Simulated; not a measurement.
TiB2: x(Hf) = 0.5, 12 atoms, C2/m

Start from TiB$_{2}$ (space group P6/mmm, No. 191; a = 3.0318 Å, c = 3.2243 Å).

The other end (x = 1) is HfB2 (space group P6/mmm, No. 191): 9.96 Å³/atom, gap zero.

Now apply this change: Hf replaces 50.0 % of the Ti, ordered in a cell of 12 atoms (starting symmetry C2/m) and fully relaxed.

Level of theory: plane-wave PAW DFT at the PBE level (unnamed code 420 eV), without spin-orbit coupling, earlier PAW set. Settings: 14×14×5 k-points, 0.05 eV Fermi–Dirac smearing, for the changed cell.

| quantity | base | changed | shift |
|---|---|---|---|
| volume per atom | 8.56 Å³ | 9.30 Å³ | +0.74 Å³ |
| shortest interatomic distance | 175.0 pm | 175.1 pm | +0.1 pm |
| band gap | zero | zero | – |
| mixing energy (to 0.01 eV only: unlike meshes or grids) | – | +0.02 eV/atom | – |

Each cell is one ordered arrangement of few atoms, which overstates ordering effects compared with a random alloy. Stability against distortions was not tested. All final runs are without spin polarisation.
